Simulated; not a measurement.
Adsorption energy and surface dipole of O2 on monolayer 1T SnS2, one in a 2x2 cell, started at the site 'over Sn at depth 1.5 Å', worked from the runs' numbers; total energies count from the potentials' own zero.

Host crystal: monolayer 1T SnS2, with a band gap (PBE, scalar-relativistic without spin-orbit coupling).

The numbers are results of PBE with D3(BJ) dispersion (plane waves to 420 eV, PAW), not measurements.

Set-up: 14 atoms; mesh 3x3x1; 0.01 eV smearing; dipole correction on; 1 atoms held, the rest relaxed; no symmetry held; spin-polarised from one start with parallel moments (other orders not tried), ending with about 2.0 μB a cell; orders that need a larger cell were not tried, no spin-orbit, no U. At the end no host atom lies within bonding distance. In D3-corrected PBE it is, or lies within 0.03 eV of, the lowest of the starts that converged.

```csv
quantity,value
slab with the adsorbate,-32450.655 eV
"clean slab, same cell and mesh",-31320.622 eV
"reference, O2(g)",-1129.944 eV
area of the cell,47.45 Å²
change of the step from the bottom to the top vacuum level,-0.025 eV
```

Question: What is the adsorption energy against this reference?

Answer: E(slab + adsorbate) − E(slab) − E(reference) = -0.09 eV, so in this state the adsorbate is more stable than in the reference, at a coverage of 2.11 a nm².
